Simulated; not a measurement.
Starting geometry of a relaxation of a model of amorphous silicon nitride (Si36N48), as a machine-learned potential (CHGNet) left it. It is a model cell: composition and starting density were chosen by hand, and all elements were melted together.

```
N4Si3
1.0
    9.79232     0.00000     0.00000
    0.00000     9.79232     0.00000
    0.00000     0.00000     9.79232
Si N
36 48
Cartesian
  8.92269   1.20179   5.89229
  4.30366   5.94466   5.22873
  0.24264   2.04043   0.26983
  3.58799   8.53874   1.75730
  7.84607   6.95696   9.35189
  0.93473   2.33634   2.76413
  8.31501   4.27824   9.18985
  1.12850   4.18395   7.97032
  3.91322   3.48880   6.98082
  4.64504   1.36920   8.89553
  7.06089   0.34287   4.44500
  1.07034   9.30609   3.25465
  0.50915   9.04311   0.80743
  6.79635   2.94895   7.72492
  2.95855   0.96102   0.95942
  7.89890   2.50476   2.78535
  7.18974   6.31247   4.68317
  4.04086   6.15016   1.19859
  2.44491   8.32766   5.86391
  8.67398   4.14242   6.20372
  1.78165   4.09887   5.08092
  6.14682   5.86510   7.32592
  2.91281   3.60948   0.18391
  7.42550   8.40080   6.90620
  6.52601   5.35812   2.70910
  0.85979   5.96336   0.59422
  9.35915   4.95123   3.35346
  4.81290   9.17266   6.13261
  2.18344   1.36272   5.46401
  7.79853   8.30455   2.21059
  0.52966   7.32624   8.20689
  5.77494   8.37218   9.34968
  1.54159   0.26521   7.95945
  2.00908   6.60089   3.48300
  5.79493   3.36565   0.92444
  5.82685   0.63810   1.75214
  7.52088   4.67154   7.49934
  2.69365   3.54604   8.24994
  4.34259   7.72001   0.42824
  1.87102   2.39407   1.15772
  5.58434   0.34054   5.08723
  9.29204   2.06645   1.81089
  1.50892   1.10038   3.83647
  5.86405   8.99149   7.58783
  8.16225   9.44354   5.75427
  8.58491   5.29343   4.92687
  0.79987   7.60724   0.08625
  8.23151   1.63676   4.23859
  1.99026   9.38092   1.65407
  8.74245   5.65137   0.26846
  6.23457   6.62051   8.81602
  5.43394   5.04326   1.42447
  0.79926   3.71645   3.71098
  4.70949   5.03137   6.71231
  0.79155   1.17502   6.55401
  4.32200   2.65208   0.37600
  1.51230   8.39204   7.32782
  2.63362   5.17289   0.79087
  2.67447   5.50666   4.67661
  7.33936   8.18557   0.58103
  8.64379   7.66081   7.94790
  8.07824   2.51950   6.64829
  1.53480   8.07950   4.36657
  5.74584   0.37521   9.78985
  9.75228   3.30646   8.96019
  5.17034   2.38077   7.52752
  6.82293   9.52900   2.81993
  4.00746   7.58795   5.75760
  6.77466   6.98655   6.14018
  0.36080   0.47319   9.34134
  7.46538   6.83458   3.05411
  2.96565   2.91710   5.58358
  5.68342   5.47972   4.22876
  6.99586   3.22313   9.47268
  4.15455   0.34866   2.09063
  0.61075   4.14392   6.36441
  6.31263   2.25759   2.14207
  3.00926   0.69578   8.96539
  0.65794   6.04765   2.48656
  1.06217   5.74563   8.51384
  3.42035   7.05788   2.60316
  3.14029   0.11056   6.08715
  7.90162   4.24147   2.68049
  9.44077   8.94177   2.31229
```

Computed with PBE, scalar-relativistic without spin-orbit coupling (plane waves to 420 eV, PAW). Sampling: the zone centre alone; Fermi-Dirac width 0.02 eV; no spin polarisation. The cell may change its volume, not its shape.

Cut-offs for bonds: Si-Si 2.60 Å, Si-N 2.24 Å, N-N 1.70 Å. Two cations that share two anions don't count as bonded, nor two that share one unless they lie closer than Si-Si 2.38 Å.

Task: What does the relaxation do?

Result: The energy falls by 8 meV/atom in 6 steps, and the largest force component goes from 0.83 to 0.016 eV/Å. The calculation finished and met its thresholds. The volume changes by +1.5 %, to 952.7 Å³ (the energy change holds a step of up to some meV/atom where a fresh plane-wave basis is taken at the new cell). Stress components of up to 3.6 GPa stay. Mean coordination at one set of cut-offs (metal atoms count anions alone where O, N, F or Cl are present): Si 4.06 to 4.08, N 3.04 to 3.06. A later run seeded with moments lost them.

Task: Which 6 atoms move most, and how (Å, apart from the cell's own change and a common shift)?

Result: 
```tsv
atom	dx	dy	dz
N82	-0.06	0.02	0.16
Si33	0.11	-0.03	-0.10
N41	-0.11	0.04	-0.02
N65	0.04	0.04	0.07
Si11	-0.08	-0.03	0.03
N39	0.07	0.02	0.05
```
